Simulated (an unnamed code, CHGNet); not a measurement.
## CaC6 (R-3m, No. 166): properties by level of theory

| level (code) | lattice constant a (Å) | c axis length (Å) | enthalpy of formation (eV/atom) |
|---|---|---|---|
| CHGNet 0.3.0 (CHGNet) | 4.323 | 14.595 | -0.126 |
| CHGNet-r²SCAN (CHGNet) | 4.326 | … | -0.131 |
| r²SCAN (unnamed code) | … | 13.362 | … |

Task: What belongs in the gaps?

Result: 
- CHGNet-r²SCAN (CHGNet), c axis length (Å): 14.161
- r²SCAN (unnamed code), lattice constant a (Å): 4.329
- r²SCAN (unnamed code), enthalpy of formation (eV/atom): -0.063

Caveats: the energies of CHGNet 0.3.0 hold corrections fitted to measured formation enthalpies (CHGNet 0.3.0); the relaxation could not lower the start's symmetry, so the cell can be a saddle point above a distorted one (CHGNet 0.3.0, CHGNet-r²SCAN, r²SCAN). The unnamed code's density-functional and Hartree–Fock values are scalar-relativistic unless marked +SOC, with PAW data made under PBE.

The computed numbers hold no vibrational or temperature effects.
